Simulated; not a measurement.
Start of a relaxation of (AlP)8/(ZnS)4 zinc blende (110) superlattice on AlP:

```yaml
crystal:
  lattice:
    - [3.89517, 0.00000, 0.00000]
    - [0.00000, 5.50745, 0.00000]
    - [0.00000, 0.00000, 23.22681]
  atoms:
    - { symbol: Al, position: [0.00000, 0.00000, 0.00000] }
    - { symbol: P, position: [0.50000, 0.25000, 0.00000] }
    - { symbol: Al, position: [0.50000, 0.50000, 0.08385] }
    - { symbol: P, position: [0.00000, 0.75000, 0.08385] }
    - { symbol: Al, position: [0.00000, 0.00000, 0.16770] }
    - { symbol: P, position: [0.50000, 0.25000, 0.16770] }
    - { symbol: Al, position: [0.50000, 0.50000, 0.25155] }
    - { symbol: P, position: [0.00000, 0.75000, 0.25155] }
    - { symbol: Al, position: [0.00000, 0.00000, 0.33540] }
    - { symbol: P, position: [0.50000, 0.25000, 0.33540] }
    - { symbol: Al, position: [0.50000, 0.50000, 0.41925] }
    - { symbol: P, position: [0.00000, 0.75000, 0.41925] }
    - { symbol: Al, position: [0.00000, 0.00000, 0.50310] }
    - { symbol: P, position: [0.50000, 0.25000, 0.50310] }
    - { symbol: Al, position: [0.50000, 0.50000, 0.58695] }
    - { symbol: P, position: [0.00000, 0.75000, 0.58695] }
    - { symbol: Zn, position: [0.00000, 0.00000, 0.67003] }
    - { symbol: S, position: [0.50000, 0.25000, 0.67003] }
    - { symbol: Zn, position: [0.50000, 0.50000, 0.75233] }
    - { symbol: S, position: [0.00000, 0.75000, 0.75233] }
    - { symbol: Zn, position: [0.00000, 0.00000, 0.83463] }
    - { symbol: S, position: [0.50000, 0.25000, 0.83463] }
    - { symbol: Zn, position: [0.50000, 0.50000, 0.91693] }
    - { symbol: S, position: [0.00000, 0.75000, 0.91693] }
```

All values below come from PBE (plane waves to 420 eV, PAW). Scalar-relativistic, without spin–orbit coupling. Its k-point mesh 6×5×1, Fermi–Dirac width 0.01 eV.

Held fixed: cell quantities a, b, angles; free forces relaxed under 0.02 eV/Å.

What does it relax into, and how much energy is released?

The energy falls by 0.083 eV, and the end has space group Pmn2_1, which the start had and the run cannot lower.

```yaml
crystal:
  lattice:
    - [3.89517, 0.00000, 0.00000]
    - [0.00000, 5.50745, 0.00000]
    - [0.00000, 0.00000, 23.20256]
  atoms:
    - { symbol: Al, position: [0.00000, 0.99951, 0.00100] }
    - { symbol: P, position: [0.50000, 0.24402, 0.99977] }
    - { symbol: Al, position: [0.50000, 0.48903, 0.08386] }
    - { symbol: P, position: [0.00000, 0.73973, 0.08311] }
    - { symbol: Al, position: [0.00000, 0.99013, 0.16726] }
    - { symbol: P, position: [0.50000, 0.24019, 0.16791] }
    - { symbol: Al, position: [0.50000, 0.49013, 0.25176] }
    - { symbol: P, position: [0.00000, 0.74016, 0.25124] }
    - { symbol: Al, position: [0.00000, 0.99013, 0.33519] }
    - { symbol: P, position: [0.50000, 0.24016, 0.33571] }
    - { symbol: Al, position: [0.50000, 0.49013, 0.41969] }
    - { symbol: P, position: [0.00000, 0.74019, 0.41904] }
    - { symbol: Al, position: [0.00000, 0.98903, 0.50309] }
    - { symbol: P, position: [0.50000, 0.23973, 0.50385] }
    - { symbol: Al, position: [0.50000, 0.49951, 0.58596] }
    - { symbol: P, position: [0.00000, 0.74402, 0.58718] }
    - { symbol: Zn, position: [0.00000, 0.00551, 0.66698] }
    - { symbol: S, position: [0.50000, 0.26528, 0.66987] }
    - { symbol: Zn, position: [0.50000, 0.52556, 0.75221] }
    - { symbol: S, position: [0.00000, 0.77074, 0.75307] }
    - { symbol: Zn, position: [0.00000, 0.02556, 0.83474] }
    - { symbol: S, position: [0.50000, 0.27074, 0.83388] }
    - { symbol: Zn, position: [0.50000, 0.50551, 0.91997] }
    - { symbol: S, position: [0.00000, 0.76528, 0.91709] }
```
